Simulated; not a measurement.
**Response to strain in SiC**

The parent structure is SiC (space group P6_3mc, No. 186; a = 3.078 Å, c = 10.076 Å). Axes: x lies along a and z along c of the hexagonal cell.

Strains are applied to the cell and any free atomic positions relax.

The values are results of PBEsol (PAW, no SOC), not measurements.

```json
[
 {"change": "base", "shortest interatomic distance": "1.883 Å", "smallest direct gap": "3.24 eV", "band gap": "2.12 eV"},
 {"change": "tensor shear ε_xz = +1.20 %", "shortest interatomic distance": "1.877 Å", "smallest direct gap": "3.21 eV", "band gap": "2.02 eV"},
 {"change": "tensor shear ε_xz = +1.60 %", "shortest interatomic distance": "1.876 Å", "smallest direct gap": "3.19 eV", "band gap": "1.97 eV"},
 {"change": "tensor shear ε_xz = +0.40 %", "shortest interatomic distance": "1.881 Å", "smallest direct gap": "3.24 eV", "band gap": "2.10 eV"},
 {"change": "tensor shear ε_xz = +0.80 %", "shortest interatomic distance": "?", "smallest direct gap": "3.23 eV", "band gap": "2.06 eV"},
 {"change": "tensor shear ε_xz = +2.00 %", "shortest interatomic distance": "1.874 Å", "smallest direct gap": "3.16 eV", "band gap": "?"}
]
```

Problem. Some entries are withheld; estimate them.

Solution. 
- tensor shear ε_xz = +0.80 %, shortest interatomic distance: 1.879 Å
- tensor shear ε_xz = +2.00 %, band gap: 1.92 eV

No phonon test of stability was made.
